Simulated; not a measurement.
Starting structure for a constructed model of the (100) surface of fcc Cu, p(2x2) layer of I, one a cell, on the site that continues the host's stacking (bottom of the slab: a bare face, its two planes held).

```yaml
crystal:
  lattice:
    - [5.13360, 0.00000, 0.00000]
    - [0.00000, 5.13360, 0.00000]
    - [0.00000, 0.00000, 27.50000]
  atoms:
    - { symbol: Cu, position: [0.25000, 0.25000, 0.29552] }
    - { symbol: Cu, position: [0.25000, 0.75000, 0.29552] }
    - { symbol: Cu, position: [0.75000, 0.25000, 0.29552] }
    - { symbol: Cu, position: [0.75000, 0.75000, 0.29552] }
    - { symbol: Cu, position: [0.50000, 0.50000, 0.36152] }
    - { symbol: Cu, position: [0.50000, 0.00000, 0.36152] }
    - { symbol: Cu, position: [0.00000, 0.50000, 0.36152] }
    - { symbol: Cu, position: [0.00000, 0.00000, 0.36152] }
    - { symbol: Cu, position: [0.75000, 0.75000, 0.42752] }
    - { symbol: Cu, position: [0.75000, 0.25000, 0.42752] }
    - { symbol: Cu, position: [0.25000, 0.75000, 0.42752] }
    - { symbol: Cu, position: [0.25000, 0.25000, 0.42752] }
    - { symbol: Cu, position: [0.00000, 0.00000, 0.49352] }
    - { symbol: Cu, position: [0.00000, 0.50000, 0.49352] }
    - { symbol: Cu, position: [0.50000, 0.00000, 0.49352] }
    - { symbol: Cu, position: [0.50000, 0.50000, 0.49352] }
    - { symbol: Cu, position: [0.25000, 0.25000, 0.55952] }
    - { symbol: Cu, position: [0.25000, 0.75000, 0.55952] }
    - { symbol: Cu, position: [0.75000, 0.25000, 0.55952] }
    - { symbol: Cu, position: [0.75000, 0.75000, 0.55952] }
    - { symbol: Cu, position: [0.50000, 0.50000, 0.62552] }
    - { symbol: Cu, position: [0.50000, 0.00000, 0.62552] }
    - { symbol: Cu, position: [0.00000, 0.50000, 0.62552] }
    - { symbol: Cu, position: [0.00000, 0.00000, 0.62552] }
    - { symbol: I, position: [0.75000, 0.75000, 0.70448] }
```

The numbers are results of PBE (plane waves to 420 eV, PAW), not measurements.

Set-up: 25 atoms, 11.2 Å thick at the start; mesh 8x8x1; 0.1 eV smearing; dipole correction on; 8 atoms held, the rest relaxed; start symmetry kept, larger cells not searched; no spin, no spin-orbit, no U. Held atoms (counted from 1): 1, 2, 3, 4, 5, 6, 7, 8.

Question: Which atoms move most when this structure relaxes, how far, and what energy is gained?

Answer: the energy falls by 0.062 eV. It is one candidate, not shown to be the stable structure of the face. Moves over a fifth of the largest (Å, atoms counted from 1):

```
atom    Δx    Δy     Δz
----  ----  ----  -----
I25   0.00  0.00  -0.15
Cu17  0.00  0.00   0.06
```

Path of the relaxation:

```tsv
step	E − E_final (eV)	largest force component (eV/Å)
1	0.062	0.514
2	0.013	0.338
3	0.001	0.051
4	0.000	0.006
```
